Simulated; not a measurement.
Consider a periodic stack without vacuum, hcp Ti (1 0 0) on Si0.5Ge0.5, ordered in pairs of (001) planes (0 0 1), Sb on 2 of 5 substrate sites at each interface (film strained to the substrate, started from cuts of the bulks and a machine-learned relaxation; slabs Ge26Sb4Si30 and Ti48, which can lie off the formulas): substrate slab Ge26Sb4Si30, film Ti48, surface cells [[0, -1], [5, 2]] and [[2, 0], [1, 3]], film strained by -4.7 and +0.3 %, outermost planes Ge/Ge and Ti/Ti as cut, which need not be the usual terminations and can put a slab off its formula. Its start:

```yaml
crystal:
  lattice:
    - [5.60108, 0.00000, 0.01789]
    - [2.81979, 14.00268, -0.04100]
    - [1.51414, 1.74608, 26.84101]
  atoms:
    - { symbol: Ge, position: [0.00411, 0.97821, 0.18196] }
    - { symbol: Ge, position: [0.40078, 0.18347, 0.16967] }
    - { symbol: Ge, position: [0.79339, 0.38061, 0.15788] }
    - { symbol: Ge, position: [0.23773, 0.58132, 0.15263] }
    - { symbol: Ge, position: [0.65732, 0.76681, 0.16885] }
    - { symbol: Sb, position: [0.55338, 0.13870, 0.99144] }
    - { symbol: Ge, position: [0.96749, 0.28581, 0.03412] }
    - { symbol: Sb, position: [0.50930, 0.49008, 0.00891] }
    - { symbol: Ge, position: [0.79887, 0.82753, 0.97690] }
    - { symbol: Ge, position: [0.23231, 0.79046, 0.00677] }
    - { symbol: Ge, position: [0.93351, 0.96362, 0.38171] }
    - { symbol: Ge, position: [0.37461, 0.14378, 0.38333] }
    - { symbol: Ge, position: [0.76799, 0.34395, 0.37644] }
    - { symbol: Ge, position: [0.15856, 0.55053, 0.36918] }
    - { symbol: Ge, position: [0.53518, 0.76355, 0.37762] }
    - { symbol: Ge, position: [0.67336, 0.07741, 0.22925] }
    - { symbol: Ge, position: [0.06849, 0.27912, 0.22049] }
    - { symbol: Ge, position: [0.48790, 0.47167, 0.21520] }
    - { symbol: Ge, position: [0.94196, 0.65882, 0.22087] }
    - { symbol: Ge, position: [0.32433, 0.86218, 0.22623] }
    - { symbol: Sb, position: [0.80707, 0.89665, 0.62864] }
    - { symbol: Ge, position: [0.32862, 0.15022, 0.61063] }
    - { symbol: Sb, position: [0.59786, 0.38898, 0.59160] }
    - { symbol: Ge, position: [0.06395, 0.53825, 0.55056] }
    - { symbol: Ge, position: [0.51040, 0.69354, 0.59336] }
    - { symbol: Ge, position: [0.65090, 0.04209, 0.45158] }
    - { symbol: Ge, position: [0.03484, 0.22740, 0.43721] }
    - { symbol: Ge, position: [0.43099, 0.43948, 0.42563] }
    - { symbol: Ge, position: [0.86164, 0.65487, 0.42323] }
    - { symbol: Ge, position: [0.22640, 0.86872, 0.43869] }
    - { symbol: Si, position: [0.49052, 0.96703, 0.07948] }
    - { symbol: Si, position: [0.91114, 0.13074, 0.07017] }
    - { symbol: Si, position: [0.28508, 0.36301, 0.06288] }
    - { symbol: Si, position: [0.78228, 0.60249, 0.04875] }
    - { symbol: Si, position: [0.24806, 0.84846, 0.08462] }
    - { symbol: Si, position: [0.21974, 0.07664, 0.12608] }
    - { symbol: Si, position: [0.62047, 0.26944, 0.10834] }
    - { symbol: Si, position: [0.02017, 0.48717, 0.10430] }
    - { symbol: Si, position: [0.48368, 0.69021, 0.10714] }
    - { symbol: Si, position: [0.84493, 0.88852, 0.12351] }
    - { symbol: Si, position: [0.47790, 0.96463, 0.27978] }
    - { symbol: Si, position: [0.88073, 0.16908, 0.27796] }
    - { symbol: Si, position: [0.28056, 0.36460, 0.27216] }
    - { symbol: Si, position: [0.68415, 0.56228, 0.27020] }
    - { symbol: Si, position: [0.08761, 0.76381, 0.27655] }
    - { symbol: Si, position: [0.16590, 0.06115, 0.32829] }
    - { symbol: Si, position: [0.55811, 0.25781, 0.32539] }
    - { symbol: Si, position: [0.96103, 0.45418, 0.32050] }
    - { symbol: Si, position: [0.38533, 0.65837, 0.32237] }
    - { symbol: Si, position: [0.77546, 0.86108, 0.32707] }
    - { symbol: Si, position: [0.39256, 0.95076, 0.50312] }
    - { symbol: Si, position: [0.84475, 0.13499, 0.50606] }
    - { symbol: Si, position: [0.23351, 0.32771, 0.48200] }
    - { symbol: Si, position: [0.62300, 0.54755, 0.46749] }
    - { symbol: Si, position: [0.01878, 0.75115, 0.48092] }
    - { symbol: Si, position: [0.11452, 0.04527, 0.56339] }
    - { symbol: Si, position: [0.48730, 0.22609, 0.53644] }
    - { symbol: Si, position: [0.88072, 0.42785, 0.51180] }
    - { symbol: Si, position: [0.34184, 0.63776, 0.52048] }
    - { symbol: Si, position: [0.64034, 0.80456, 0.52398] }
    - { symbol: Ti, position: [0.56023, 0.05264, 0.69206] }
    - { symbol: Ti, position: [0.07391, 0.03226, 0.66180] }
    - { symbol: Ti, position: [0.79418, 0.35742, 0.68345] }
    - { symbol: Ti, position: [0.69675, 0.71421, 0.67890] }
    - { symbol: Ti, position: [0.27295, 0.39073, 0.68152] }
    - { symbol: Ti, position: [0.17745, 0.73407, 0.67231] }
    - { symbol: Ti, position: [0.79277, 0.19065, 0.61082] }
    - { symbol: Ti, position: [0.13507, 0.34225, 0.58656] }
    - { symbol: Ti, position: [0.81800, 0.53600, 0.63196] }
    - { symbol: Ti, position: [0.98150, 0.72452, 0.57780] }
    - { symbol: Ti, position: [0.30031, 0.55523, 0.62697] }
    - { symbol: Ti, position: [0.33938, 0.87821, 0.59675] }
    - { symbol: Ti, position: [0.14510, 0.04163, 0.76491] }
    - { symbol: Ti, position: [0.70888, 0.04369, 0.82079] }
    - { symbol: Ti, position: [0.44673, 0.35780, 0.77045] }
    - { symbol: Ti, position: [0.32258, 0.71223, 0.76760] }
    - { symbol: Ti, position: [0.95499, 0.35010, 0.77387] }
    - { symbol: Ti, position: [0.82023, 0.71505, 0.78024] }
    - { symbol: Ti, position: [0.19935, 0.21391, 0.69681] }
    - { symbol: Ti, position: [0.74644, 0.18621, 0.73326] }
    - { symbol: Ti, position: [0.52989, 0.53577, 0.72436] }
    - { symbol: Ti, position: [0.39452, 0.87883, 0.70637] }
    - { symbol: Ti, position: [0.02156, 0.55224, 0.72555] }
    - { symbol: Ti, position: [0.89880, 0.89137, 0.73270] }
    - { symbol: Ti, position: [0.82661, 0.00259, 0.92545] }
    - { symbol: Ti, position: [0.28675, 0.01658, 0.87913] }
    - { symbol: Ti, position: [0.10403, 0.35685, 0.86834] }
    - { symbol: Ti, position: [0.99114, 0.67412, 0.87881] }
    - { symbol: Ti, position: [0.59379, 0.35475, 0.85875] }
    - { symbol: Ti, position: [0.48185, 0.68207, 0.86311] }
    - { symbol: Ti, position: [0.92821, 0.17850, 0.86802] }
    - { symbol: Ti, position: [0.31742, 0.18639, 0.79630] }
    - { symbol: Ti, position: [0.23966, 0.53038, 0.81654] }
    - { symbol: Ti, position: [0.04681, 0.86759, 0.82083] }
    - { symbol: Ti, position: [0.75051, 0.52169, 0.82223] }
    - { symbol: Ti, position: [0.49593, 0.89015, 0.79953] }
    - { symbol: Ti, position: [0.39230, 0.95290, 0.98736] }
    - { symbol: Ti, position: [0.89713, 0.96518, 0.03271] }
    - { symbol: Ti, position: [0.76358, 0.31547, 0.94873] }
    - { symbol: Ti, position: [0.58697, 0.67770, 0.96231] }
    - { symbol: Ti, position: [0.26733, 0.33921, 0.96726] }
    - { symbol: Ti, position: [0.09028, 0.64214, 0.98054] }
    - { symbol: Ti, position: [0.42669, 0.18806, 0.89468] }
    - { symbol: Ti, position: [0.06461, 0.13535, 0.97481] }
    - { symbol: Ti, position: [0.88811, 0.50464, 0.92882] }
    - { symbol: Ti, position: [0.66025, 0.84857, 0.88622] }
    - { symbol: Ti, position: [0.38756, 0.51106, 0.91108] }
    - { symbol: Ti, position: [0.18689, 0.83289, 0.91313] }
```

The start was prepared with a machine-learned potential, and the result is one local minimum, with the in-plane cell held and forces under 0.04 eV/Å; the film can end far from its bulk form.

These are PBE (plane waves to 420 eV, PAW) values and carry that method's errors. Scalar-relativistic, without spin–orbit coupling; the runs are not spin-polarised. Its k-point mesh 5×2×1, Fermi–Dirac width 0.05 eV.

Task: Predict the relaxed interface.

Result: 
* **period**: 27.32 Å
* **heights between the outermost atoms of the two slabs at the two interfaces (negative where the slabs interpenetrate)**: -1.38 and -1.45 Å
* **Ge–Ti contacts across the interfaces within 1.22 times the sum of covalent radii**: 33, mean 2.76 Å
* **Sb–Ti contacts across the interfaces within 1.22 times the sum of covalent radii**: 30, mean 2.94 Å
* **Si–Ti contacts across the interfaces within 1.22 times the sum of covalent radii**: 20, mean 2.80 Å
